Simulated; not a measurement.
Data:

```
CELL_PARAMETERS angstrom
      0.00000     2.80603     2.80603
      2.80603     0.00000     2.80603
      2.80603     2.80603     0.00000
ATOMIC_POSITIONS crystal
  Zn 0.00000 0.00000 0.00000
  Se 0.75000 0.75000 0.75000
```

These are r2SCAN with spin-orbit coupling, rigid bands (plane waves, PAW) values and carry that method's errors. Condition of this run: hydrostatic pressure 2 GPa (the target of the relaxation). Cell: cell and atoms relaxed with r2SCAN, then loaded as said.

Task: What conductivity effective mass do dilute holes have at 300 K?

Result: 0.66 mₑ.

Task: What conductivity effective mass do dilute electrons have at 300 K?

Result: 0.137 mₑ.

Task: And the band gap?

Result: 1.87 eV at this level; semilocal functionals usually fall short of the measured gap.

Rigid bands, one relaxation time for all states, no polarons.
